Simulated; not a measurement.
Start of a relaxation of (Si,Ge,C) alloy cell C3Ge7Si6 (diamond start), prepared with a machine-learned potential:

```xyz
32
Lattice="-5.1511 5.0668 5.1075 5.1821 -5.1758 5.2471 5.1721 5.1966 -5.2164" Properties=species:S:1:pos:R:3 pbc="T T T"
Ge     4.8922     2.7478    -2.7038
Ge     5.1784     0.0977     0.4354
Ge     5.0213    -2.4477     2.4126
C      2.3093     5.4702    -2.8488
Si    -0.0427    -0.1911    -0.1281
Ge     2.7178     2.6010    -0.0824
Si     2.8750    -0.1509     2.5317
C      5.6512     2.3732     2.4500
Si     2.3689    -2.9304     5.5379
Si    -0.0454     5.2619    -0.0708
Si    -0.0729     2.4779     2.6725
Ge     2.6838     4.8632     2.5066
Ge    -0.0774    -0.0193     5.2024
C      2.6636     2.6416     5.3681
C     -2.6955     5.0019     2.4438
Si    -2.4617     2.7884     5.1564
Ge     1.4402    -1.4425     3.9415
C      6.4981     1.3119     1.6540
Ge     1.3923     4.1297    -1.5857
Si    -1.6289     1.1461     3.7089
Ge     1.3351     1.1425     1.3060
Si     4.3760     3.4415     1.4784
Ge     3.9572     1.6304     3.7973
Si    -3.7874     3.7429     3.4642
Ge    -1.4486     3.8838     1.3005
Si     1.4118     6.5281     1.2111
Ge     1.3641     3.6452     4.2018
Si     3.8358    -3.8488     3.9798
Ge     1.6115     1.2578     6.4647
Si     3.4316     4.1737    -3.9460
Ge     3.8205     0.9392    -1.4681
C      3.8620    -1.2152     1.2666
```

Computed with PBE (plane waves to 420 eV, PAW). Spin–orbit coupling is left out. Its k-point mesh 3×3×3, Fermi–Dirac width 0.01 eV.

Held fixed: nothing of the cell; free forces relaxed under 0.03 eV/Å.

What does it relax into, and how much energy is released?

The energy falls by 0.675 eV, and the end has space group P1.

```xyz
32
Lattice="-5.2118 5.1325 5.2177 5.2108 -5.1519 5.2373 5.2221 5.1617 -5.2385" Properties=species:S:1:pos:R:3 pbc="T T T"
Ge     5.0198     2.5991    -2.7073
Ge     5.2224     0.0175     0.3635
Ge     5.0842    -2.4205     2.4733
C      2.3319     5.4622    -2.7990
Si    -0.0725    -0.1326    -0.1728
Ge     2.6753     2.6342    -0.0486
Si     2.8398    -0.1507     2.4701
C      5.6369     2.4323     2.5015
Si     2.3656    -2.8200     5.5740
Si    -0.0039     5.2843     0.0159
Si    -0.0513     2.4950     2.7325
Ge     2.7212     4.9775     2.6316
Ge    -0.0434     0.0056     5.1595
C      2.6954     2.6181     5.3343
C     -2.7236     5.0869     2.5543
Si    -2.4392     2.8158     5.2568
Ge     1.3854    -1.4215     3.9289
C      6.5009     1.3175     1.6733
Ge     1.3668     4.1679    -1.5222
Si    -1.6133     1.1747     3.7359
Ge     1.2692     1.1738     1.2683
Si     4.3457     3.5472     1.4604
Ge     4.0323     1.5823     3.8668
Si    -3.8290     3.8223     3.5681
Ge    -1.4517     3.9506     1.4416
Si     1.4248     6.5279     1.2600
Ge     1.4033     3.6634     4.2282
Si     3.8293    -3.7736     4.0210
Ge     1.5524     1.3052     6.4805
Si     3.5307     4.0080    -4.0111
Ge     3.7418     1.0071    -1.4290
C      3.9055    -1.2502     1.2883
```
